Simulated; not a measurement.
System: cubic perovskite RbZnF3. Method: PBE (PAW).

Run with plane-wave cutoff 520 eV, 8×8×8 k mesh, Fermi–Dirac smearing 0.01 eV, scalar-relativistic PAW data made under PBE.

A third-order Birch–Murnaghan fit to the energies gives V0 = 14.687 Å³/atom, B0 = 67.9 GPa, B′ = 4.7.

```
V (Å³/atom)  P (GPa)
-----------  -------
13.806             …
14.100          3.05
14.393          1.44
14.687          0.00
14.981         -1.28
15.275             …
15.568         -3.44
```

### Question
Estimate the withheld pressures from this fit; the answers are the runs' own values.

### Answer

- 13.806, P (GPa): 4.87
- 15.275, P (GPa): -2.42

The formula P = (3/2) B0 (x^(7/3) − x^(5/3)) [1 + (3/4)(B′ − 4)(x^(2/3) − 1)] with x = V0/V meets the computed pressures within 0.02 GPa when these rounded values are put in.

Measured, for comparison: equilibrium volume per atom 14.01 Å³/atom (temperature not stated, no zero-point or thermal correction; as tabulated in Moreira and Dias (2007), arXiv:cond-mat/0703451). Computed (rounded) less measured: equilibrium volume per atom +4.9 %.

The computed numbers hold no vibrational or temperature effects.

The program is a quantum-chemistry and plane-wave code.
